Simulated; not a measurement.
Take Ba in the bcc (W type) structure (space group Im-3m, No. 229; a = 5.024 Å; relaxed with 0.1 eV smearing) as the base. Axes: x, y, z lie along the cube axes.

Computed with PBE/PAW, no spin-orbit coupling, earlier PAW set.

Before the change:

```
Quantity  Value
--------  -----
Band gap   zero
```

It is then changed as follows: a pure shear with ε_yz = ε_zy = 0.0062; the atoms relax in the strained cell.

Question: What happens to the energy relative to the base, band gap and stress?

Answer: The energy rises by 0.3 meV/atom; the band gap remains zero; the stress (xx, yy, zz, yz, xz, xy; compression positive) comes out as (0.0, 0.0, 0.0, -0.1, 0.0, 0.0) GPa.

Stability against distortions was not tested.
